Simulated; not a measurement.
Strongest site found for several adsorbates on monoclinic HfO2 (100) (2 O on top).

Host crystal: monoclinic HfO2, with a band gap (PBE, scalar-relativistic without spin-orbit coupling).

Method: PBE (plane waves to 420 eV, PAW).

Counted are starts at which the adsorbate stayed whole and on top. Thin slabs; no dispersion, zero-point or thermal terms; energies are against the bulk element, so a positive value means that the atom is less stable on the surface than in its own bulk, not that it is unbound. Neighbours are counted within a loose distance limit and aren't all bonds: W has two O at 1.99 and 2.10 Å, but its closest Hf is at 3.00 Å.

```
adsorbate, area an adsorbate                         reference  neighbours  E_ads (eV)  shortest bond to the host (Å)
----------------------------  --------------------------------  ----------  ----------  -----------------------------
Cu, 28 Å²                                    an atom of fcc Cu    4 Hf + O        2.05                           1.91
Ni, 28 Å²                     an atom of fcc Ni, ferromagnetic    2 Hf + O  (withheld)                           1.79
W, 28 Å²                                      an atom of bcc W  4 Hf + 2 O        5.71                           1.99
Si, 28 Å²                                   an atom of silicon    Hf + 2 O  (withheld)                           1.82
Au, 28 Å²                                    an atom of fcc Au    2 Hf + O  (withheld)                           2.20
Ti, 28 Å²                                    an atom of hcp Ti  4 Hf + 2 O  (withheld)                           1.93
Ag, 28 Å²                                    an atom of fcc Ag    4 Hf + O  (withheld)                           2.35
Al, 28 Å²                                    an atom of fcc Al  4 Hf + 2 O        0.84                           1.86
```

**Question.** Fill in the missing entries.

**Answer.** 
- Ni, 28 Å², E_ads (eV): 2.64
- Si, 28 Å², E_ads (eV): 1.65
- Au, 28 Å², E_ads (eV): 1.86
- Ti, 28 Å², E_ads (eV): 1.82
- Ag, 28 Å², E_ads (eV): 1.74
